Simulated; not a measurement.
Ga on the Si site in silicon (start: the Si site; 64-site cell, 2×2×2 shifted sampling), host crystal and elements as references (Δμ(Si) = 0.00 eV, Δμ(Ga) = 0.00 eV; Ga taken from its element, since no compound that bounds it was computed at this level; only phases computed here count, gases as isolated molecules at 0 K). Method: PBE, PAW (plane waves to 420 eV). In charge state −1 (not spin-polarised) the formation energy is 0.81 eV with the Fermi level at the valence-band maximum; take the Fermi level 0.40 eV above it, where this charge is the stable one. The crystal has 4.89 × 10^22 Si sites per cm³.

Problem. Estimate the equilibrium concentration at 1300 K in the dilute limit, leaving out vibrational entropy and degeneracy.

Solution. E_f = 0.81 + (−1)(0.4) = 0.41 eV; kT = 0.1120 eV; c = N exp(−E_f / kT) = 4.89 × 10^22 × exp(−3.7) ≈ 1 × 10^21 cm^-3. An error of 0.2 eV in E_f moves this by a factor of 6.
